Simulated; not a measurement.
## Response to strain in hypothetical zinc blende LuN

Consider LuN in the zinc blende structure (space group F-43m, No. 216; a = 5.072 Å; a hypothetical phase, not in the database extracts checked). Axes: x, y, z lie along the cube axes.

Strains are applied to the cell and any free atomic positions relax; under biaxial strain the out-of-plane vector relaxes too; under stress the whole cell relaxes.

All numbers come from PBEsol, no spin-orbit coupling.

Notes on the quantities. pressure: mean of the normal stresses, compression positive.

```csv
case,band gap,shortest interatomic distance,gap character,pressure
base,2.16 eV,2.196 Å,–,0.00 GPa
"biaxial strain −2.53 %, plane normal [110], relaxed out of plane",2.11 eV,2.169 Å,direct at W,3.02 GPa
"biaxial strain −1.86 %, plane normal [110], relaxed out of plane",2.12 eV,2.175 Å,direct at W,2.31 GPa
uniaxial strain ε_yy = +4.50 %,1.96 eV,2.230 Å,"indirect, M → Γ",-5.43 GPa
uniaxial strain ε_zz = +0.55 %,2.14 eV,2.200 Å,"indirect, G → Γ",-0.72 GPa
"uniaxial stress, 5 GPa tension along x",1.88 eV,2.207 Å,direct at M,–
tensor shear ε_xy = −1.88 %,2.13 eV,2.187 Å,"indirect, X → Γ",-0.02 GPa
tensor shear ε_xz = +1.45 %,?,?,"indirect, X → Γ",-0.01 GPa
tensor shear ε_xy = −3.10 %,2.09 eV,2.181 Å,"indirect, X → Γ",-0.05 GPa
```

### Question
What belongs in the blanks?

### Answer

- tensor shear ε_xz = +1.45 %, band gap: 2.15 eV
- tensor shear ε_xz = +1.45 %, shortest interatomic distance: 2.189 Å

Semilocal Kohn–Sham gaps tend to fall short of experiment. Stability under load was not tested beyond the relaxation. k-point labels follow each cell's own Brillouin zone.
